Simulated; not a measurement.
A user runs the unnamed code on TlCl (Pm-3m, 2 atoms in the cell) and asks whether the run is sound. The aim is a self-consistent single point with DFT, PBE, plane waves, PAW files.

Cell that was meant: a = 3.8029 Å, b = 3.8029 Å, c = 3.8029 Å, α = 90.00°, β = 90.00°, γ = 90.00°.

Part of the input:

Unnamed-code input:
```yaml
  pseudopotentials: { paw: { folder: ./paw }, kind: paw }
scf:
  occupations: { method: fixed }
  max_iter: 40
  convergence: { dr2_threshold: 1.0e-22 eV }
output:
  forces: true
  eigenvalues: true
```

Output, abridged:

```
WARN basis.ecutwfc = 420 eV, the default
WARN dft: RAYON_NUM_THREADS=1 ignored (pool sized by the plan → 1); use --threads N
   [... lines left out ...]
Symmetry: 48 space group operations
Space group: Pm-3m (ITA 221), of the structure as read, at distance tolerance 3.8e-5 Å
k-points: 10 of 125
Initial density: superposition of atomic densities (chi_scale 0.1, normalization cell, long waves kept (reshape's long-wave potential 0.00 eV rms))
Initial wavefunctions: pseudopotential atomic-orbital guess
Eigensolver: davidson
Functional: x = pbe(κ = 0.804, μ = 0.2195149727645171), c = pbe(β = 0.06672455060314922)
SCF iter   1: F=—  HF=-12528.344686 eV  |F-HF|=—  |Δ(HF+E_count)|=         —  Δρ=4.12e-2  dr2=1.68e0  ethr=3.10e-3  ⟨swp⟩=4.5  Hψ=682  notcnv=0  defer=18
all-band conjugate gradients solve this SCF's bands
preconditioner: auto → none
SCF iter   2: F=—  HF=-12527.826194 eV  |F-HF|=—  |Δ(HF+E_count)|=   5.18e-1  Δρ=1.57e-2  dr2=2.19e-1  ethr=3.10e-3  ⟨swp⟩=3.0  Hψ=380  notcnv=0  defer=18
   [... lines left out ...]
SCF iter  13: F=—  HF=-12527.757776 eV  |F-HF|=—  |Δ(HF+E_count)|=  3.64e-12  Δρ=5.29e-12  dr2=1.77e-20  ethr=9.19e-19 (applied; sched 1.00e-12)  ⟨swp⟩=1.0  Hψ=140  notcnv=0  defer=3
SCF iter  14: F=—  HF=-12527.757776 eV  |F-HF|=—  |Δ(HF+E_count)|=    0.00e0  Δρ=7.24e-13  dr2=2.16e-22  ethr=9.19e-19 (applied; sched 1.00e-12)  ⟨swp⟩=1.0  Hψ=140  notcnv=0  defer=3
SCF iter  15: F=-12527.757776 eV  HF=-12527.757776 eV  |F-HF|=1.82e-12  |Δ(HF+E_count)|=    0.00e0  Δρ=1.46e-13  dr2=1.16e-23  ethr=1.00e-12  ⟨swp⟩=3.8  Hψ=533  notcnv=0
SCF 1 converged in 15 iterations: F = -12527.757776 eV  dr2 = 1.16e-23
Free energy (F): -12527.757776 eV
Internal energy: -12527.757776 eV  (E = F + TS)
E sigma→0 (E₀):  -12527.757776 eV
Fermi energy:    5.326263 eV
--- Forces (eV/Å), atoms counted from 1 ---
  atom   1  Tl    -0.00000000     0.00000000    -0.00000000
  atom   2  Cl     0.00000000     0.00000000     0.00000000
--- Stress (GPa, compression-positive) ---
        2.031014      -0.000000       0.000000
        0.000000       2.031014       0.000000
        0.000000       0.000000       2.031014
  P = ⅓ Tr σ = 2.0310 GPa (20.310 kbar)
  The stress holds the Pulay correction. Without it, at fixed plane waves, as pw.x and ABINIT print it: P = 2.0212 GPa
```

### Question
Is anything amiss in this input, and did it matter?

### Answer
The results can be used. The input holds a threshold far tighter than needed, beside a limit on iterations, which can do harm: each further decade of the residual costs iterations, and near the noise of double precision and of the grids the loop may never get there. Here it did none. The run converged in 15 iterations, and against the sound input the free energy hardly moves (within 1 meV/atom), the pressure stays at 2.03 GPa and the gap on the mesh stays at 2.764 eV. It cost iterations: the sound input took 7.

An input that runs soundly differs in these lines (not the only fix; some lines may just follow from the change or write a value another way):
```diff
-  max_iter: 40
-  convergence: { dr2_threshold: 1.0e-22 eV }
```

With that input, the run converged in 7 iterations: free energy E − TS (on the zero of these files) -12527.7578 eV; top of the valence band (on the code's own zero) 5.33 eV; gap on the k-point mesh 2.76 eV; pressure 2.03 GPa (DFT, PBE, plane waves, PAW files).

On the sound input: the starting cell comes from a database of computed structures (which also holds hypothetical and non-ambient phases and stackings), without a prior relaxation at this level. Its lattice was rescaled by a random factor within 2.5 % of one. Spin-orbit coupling is off. The unnamed code's pressure includes its estimate of the finite-basis (Pulay) stress. The shifted mesh holds neither Γ nor X, so a gap read on it misses any band edge there. Here the highest valence level on the mesh lies near X, so the true gap at this level is likely smaller.
